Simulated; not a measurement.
**Several settings converged on Ru (Fm-3m, 1 atom in the cell)**

```
Ru
1.0
    0.00000     1.90138     1.90138
    1.90138     0.00000     1.90138
    1.90138     1.90138     0.00000
Ru
1
Direct
  0.00000   0.00000   0.00000
```

Base method: PBE (plane waves, PAW).

Base settings: basis.ecutwfc = 420 eV; kpoints.mp_grid.grid = 15 15 15; hamiltonian.xc = pbe; hamiltonian.pseudopotentials = {kind: paw} (the program's default PAW files); scf.occupations.method = fermi_dirac; scf.occupations.width = 0.1 eV.

The count of work is k-points × plane waves × bands × iterations; it is no time. 

**The width of Fermi-Dirac smearing**

In this ladder: kpoints.mp_grid.grid = 24 24 24.

Narrow widths need finer meshes than wide ones, so the last steps can hold mesh noise.

Only quantities that move along the ladder and can be compared are tabulated; pressure is left out, and the force on the only atom is zero by symmetry.

| scf.occupations.width | free energy less the last step's (meV/atom) | energy extrapolated to zero width less the last step's (meV/atom) |
|---|---|---|
| 1 eV | -1813.37 | -86.16 |
| 0.5 eV | -447.47 | 4.13 |
| 0.3 eV | -147.59 | 0.94 |
| 0.2 eV | -55.19 | -0.30 |
| 0.1 eV | 0.00 | 0.00 |

Widest scf.occupations.width that holds the energy extrapolated to zero width within 2 meV/atom of the last step, with all finer ones: 0.3 eV; the step before is off by 4.1 meV/atom.

Widest scf.occupations.width that holds the free energy within 5 meV/atom: not settled: the last two steps still differ by 55 meV/atom, over half the tolerance, so the ladder does not show it.

The extrapolation to zero width removes most of the smearing's effect on the energy.

**The width of Methfessel-Paxton smearing**

In this ladder: kpoints.mp_grid.grid = 24 24 24; scf.occupations.method = methfessel_paxton.

Narrow widths need finer meshes than wide ones, so the last steps can hold mesh noise.

Only quantities that move along the ladder and can be compared are tabulated; pressure is left out, and the force on the only atom is zero by symmetry.

| scf.occupations.width | free energy less the last step's (meV/atom) |
|---|---|
| 1 eV | 2.86 |
| 0.5 eV | -0.98 |
| 0.3 eV | -1.12 |
| 0.2 eV | -0.45 |
| 0.1 eV | 0.03 |
| 0.05 eV | 0.00 |

Widest scf.occupations.width that holds the free energy within 2 meV/atom of the last step, with all finer ones: 0.5 eV; the step before is off by 2.9 meV/atom.

**The mesh under tetrahedron occupations**

In this ladder: scf.occupations.method = tetrahedron; scf.occupations.width = default.

Only quantities that move along the ladder and can be compared are tabulated.

```csv
kpoints.mp_grid.grid,free energy less the last step's (meV/atom),pressure (GPa),count of work / last
6 6 6,86.25,3.64,0.012
8 8 8,-9.93,1.70,0.025
9 9 9,13.19,2.16,0.031
12 12 12,-0.67,1.90,0.063
14 14 14,-1.06,1.89,0.091
18 18 18,-0.89,1.87,0.17
22 22 22,-0.63,1.87,0.29
28 28 28,-0.09,1.87,0.55
35 35 35,0.00,1.87,1.0
```

Coarsest kpoints.mp_grid.grid that holds the free energy within 2 meV/atom of the last step, with all finer ones: 12 12 12, at 0.063 of the last step's count of work; the step before is off by 13 meV/atom.

Coarsest kpoints.mp_grid.grid that holds the pressure within 0.05 GPa of the last step, with all finer ones: 12 12 12, at 0.063 of the last step's count of work; the step before is off by 0.29 GPa.

On the base run: the cell is fcc, while ruthenium's stable phase is hcp. It comes from a database of computed structures, without a prior relaxation at this level. Its lattice was rescaled by up to half a per cent. Spin polarisation is off. The program's pressure includes its estimate of the finite-basis (Pulay) stress.

Left out of this page: 4 runs of the series outside the window shown, repeating another row's setting, or not comparable.

Keys are those of the program.
